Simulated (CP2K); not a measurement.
Checking a run of CP2K on La3InN (Pm-3m, 5 atoms in the cell). The aim is a self-consistent single point with DFT PBEsol, GPW, DZVP-MOLOPT-SR-GTH basis, GTH-PBE potentials (GTH_POTENTIALS).

Cell that was meant: a = 5.1275 Å, b = 5.1275 Å, c = 5.1275 Å, α = 90.00°, β = 90.00°, γ = 90.00°.

Part of the input:

```
    &END QS
    &MGRID
      CUTOFF 500
      REL_CUTOFF 10
      NGRIDS 5
    &END MGRID
    &SCF
```

The program printed (abridged):

```
 GLOBAL| Method name                                                        CP2K
   [... lines left out ...]
                           51                51.000                        1.000

 Number of electrons:                                                         51
 Number of occupied orbitals:                                                 26
 Number of molecular orbitals:                                                35

 Number of orbital functions:                                                116
 Number of independent orbital functions:                                    116
 SCF WAVEFUNCTION OPTIMIZATION

  Step     Update method      Time    Convergence         Total energy    Change
     1 NoMix/Diag. 0.20E+00      -     6.47442597      -162.3526697356 -1.62E+02
     2 Broy./Diag. 0.20E+00      -     0.31991531      -159.4190819876  2.93E+00
     3 Broy./Diag. 0.20E+00      -     0.19714531      -160.6467569664 -1.23E+00
     4 Broy./Diag. 0.20E+00      -     0.18359355      -161.2152772348 -5.69E-01
     5 Broy./Diag. 0.20E+00      -     0.04399117      -161.0436480193  1.72E-01
     6 Broy./Diag. 0.20E+00      -     0.03084305      -161.2043082086 -1.61E-01
   [... 8 lines left out ...]
    15 Broy./Diag. 0.20E+00      -     0.00000089      -161.2975646886 -7.25E-07
    16 Broy./Diag. 0.20E+00      -     0.00000027      -161.2975662127 -1.52E-06
    17 Broy./Diag. 0.20E+00      -     0.00000036      -161.2975648765  1.34E-06
    18 Broy./Diag. 0.20E+00      -     0.00000001      -161.2975644157  4.61E-07
  *** SCF run converged in    18 steps ***

  Overlap energy of the core charge distribution:               0.00000000000008
  Self energy of the core charge distribution:               -306.20423403146333
  Core Hamiltonian energy:                                     73.80340472462295
  Hartree energy:                                              94.00949067965963
  Exchange-correlation energy:                                -22.90756108447069
  Smearing free energy correction:                              0.00133529597343
  Fermi energy:                                                 0.33607053624004

  Total energy:                                              -161.29756441566641

                     Mulliken Population Analysis

   [... lines left out ...]
 STRESS|                        x                   y                   z
 STRESS|      x        1.98730257821E+05   7.55781471831E+02   7.55784065379E+02
 STRESS|      y        7.55781471831E+02   1.98730554096E+05   7.55783868542E+02
 STRESS|      z        7.55784065379E+02   7.55783868542E+02   1.98732101148E+05
 STRESS| 1/3 Trace                                             1.98730971022E+05
```

Task: Is anything amiss in this input, and did it matter?

Result: The run is not sound. The fault is a REL_CUTOFF that is too low. It sets which level of the multigrid each product of Gaussians is mapped to, so at 10 Ry sharp products land on grids too coarse for them, though the finest grid (CUTOFF 500) is unchanged. To fix it, raise REL_CUTOFF. The run converged in 18 iterations without an error; against the sound input the free energy falls by 715 meV/atom and the pressure goes from -0.75 to 19.87 GPa.

The sound input it was made from differs as follows (other fixes are possible):
```diff
-      REL_CUTOFF 10
+      REL_CUTOFF 60
```

With that input, the run converged in 16 iterations: free energy E − TS -4385.5558 eV; Fermi level (on the code's own zero) 9.17 eV; pressure -0.75 GPa (DFT PBEsol, GPW, DZVP-MOLOPT-SR-GTH basis, GTH-PBE potentials (GTH_POTENTIALS)).

On the sound input: the starting cell comes from a database of published, mostly measured structures (it also holds non-ambient and calculated ones), without a prior relaxation at this level. Values carry the incompleteness of an atom-centred basis. The potentials were made for another functional than the one used.
